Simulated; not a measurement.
Functionals compared on H on the 1x1 (111) surface of fcc Ag, one in a 2x2 cell, started at the site 'hollow Ag-Ag-Ag over Ag at depth 4.7 Å', in the program (plane waves, PAW). The structure was relaxed with PBE; the other rows are single points on it, each with its references at the same level. Cutoff 420 eV (500 eV for r2SCAN).

Set-up: 17 atoms, 7.1 Å thick at the start under the adsorbate (thin: gaps and levels are the slab's own); mesh 6x6x1; 0.1 eV smearing; dipole correction on; 8 atoms held, the rest relaxed; start symmetry kept, larger cells not searched; no spin, no spin-orbit, no U, no dispersion correction. At the end it is bonded to 3 Ag. In PBE it is, or lies within 0.03 eV of, the lowest of the starts that converged. These notes are the PBE run's. Adsorption energies are against ½ H2(g). A negative adsorption energy means that the adsorbate is more stable on the surface than in its reference.

```json
[
 {"functional": "PBE", "adsorption energy (eV)": "0.25", "work function of the top face (eV)": "4.51", "change of the work function (eV)": "0.07", "rough cost of the single point": "–"},
 {"functional": "RPBE", "adsorption energy (eV)": "0.41", "work function of the top face (eV)": "4.33", "change of the work function (eV)": "0.08", "rough cost of the single point": "about 80 core-seconds (a rough figure)"},
 {"functional": "r2SCAN", "adsorption energy (eV)": "…", "work function of the top face (eV)": "…", "change of the work function (eV)": "…", "rough cost of the single point": "roughly 2.1 core-minutes"}
]
```

Some entries are withheld; supply them.


- r2SCAN, adsorption energy (eV): 0.21
- r2SCAN, work function of the top face (eV): 4.48
- r2SCAN, change of the work function (eV): 0.08

The program is a first-principles code.
